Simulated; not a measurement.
```
CELL_PARAMETERS angstrom
     15.50000     0.00000     0.00000
      0.00000    16.50000     0.00000
      0.00000     0.00000     6.89962
ATOMIC_POSITIONS crystal
  Cd 0.38757 0.43902 0.00526
  Se 0.34707 0.41706 0.37074
  Cd 0.38757 0.56098 0.50526
  Se 0.34707 0.58294 0.87074
  Cd 0.50000 0.37804 0.50526
  Se 0.50000 0.33411 0.87074
  Cd 0.50000 0.62196 0.00526
  Se 0.50000 0.66589 0.37074
  Cd 0.61243 0.43902 0.00526
  Se 0.65293 0.41706 0.37074
  Cd 0.61243 0.56098 0.50526
  Se 0.65293 0.58294 0.87074
```

The numbers are results of PBE (plane waves to 420 eV, PAW), not measurements. Mesh 1×1×6. No spin polarisation, so a magnetic state wasn't tested. One-dimensional cell, images about 11 Å apart. An idealised model, cut from the bulk lattice. Only distortions within the start's symmetry and period were free. Values not marked SOC lack spin–orbit coupling.

Tabulate the two highest filled and two lowest empty levels along the axis, from the valence top.


```json
[
 {"k (2π/c)": "0.000", "v2 (eV)": "-0.16", "v1 (eV)": "0.00", "c1 (eV)": "2.16", "c2 (eV)": "2.94"},
 {"k (2π/c)": "0.042", "v2 (eV)": "-0.16", "v1 (eV)": "-0.01", "c1 (eV)": "2.18", "c2 (eV)": "2.93"},
 {"k (2π/c)": "0.083", "v2 (eV)": "-0.16", "v1 (eV)": "-0.05", "c1 (eV)": "2.23", "c2 (eV)": "2.90"},
 {"k (2π/c)": "0.125", "v2 (eV)": "-0.15", "v1 (eV)": "-0.11", "c1 (eV)": "2.31", "c2 (eV)": "2.85"},
 {"k (2π/c)": "0.167", "v2 (eV)": "-0.14", "v1 (eV)": "-0.14", "c1 (eV)": "2.41", "c2 (eV)": "2.81"},
 {"k (2π/c)": "0.208", "v2 (eV)": "-0.14", "v1 (eV)": "-0.14", "c1 (eV)": "2.52", "c2 (eV)": "2.77"},
 {"k (2π/c)": "0.250", "v2 (eV)": "-0.14", "v1 (eV)": "-0.14", "c1 (eV)": "2.64", "c2 (eV)": "2.75"},
 {"k (2π/c)": "0.292", "v2 (eV)": "-0.15", "v1 (eV)": "-0.15", "c1 (eV)": "2.74", "c2 (eV)": "2.76"},
 {"k (2π/c)": "0.333", "v2 (eV)": "-0.18", "v1 (eV)": "-0.18", "c1 (eV)": "2.74", "c2 (eV)": "2.86"},
 {"k (2π/c)": "0.375", "v2 (eV)": "-0.22", "v1 (eV)": "-0.22", "c1 (eV)": "2.77", "c2 (eV)": "2.93"},
 {"k (2π/c)": "0.417", "v2 (eV)": "-0.28", "v1 (eV)": "-0.28", "c1 (eV)": "2.80", "c2 (eV)": "2.96"},
 {"k (2π/c)": "0.458", "v2 (eV)": "-0.34", "v1 (eV)": "-0.34", "c1 (eV)": "2.85", "c2 (eV)": "2.94"},
 {"k (2π/c)": "0.500", "v2 (eV)": "-0.41", "v1 (eV)": "-0.41", "c1 (eV)": "2.90", "c2 (eV)": "2.90"}
]
```
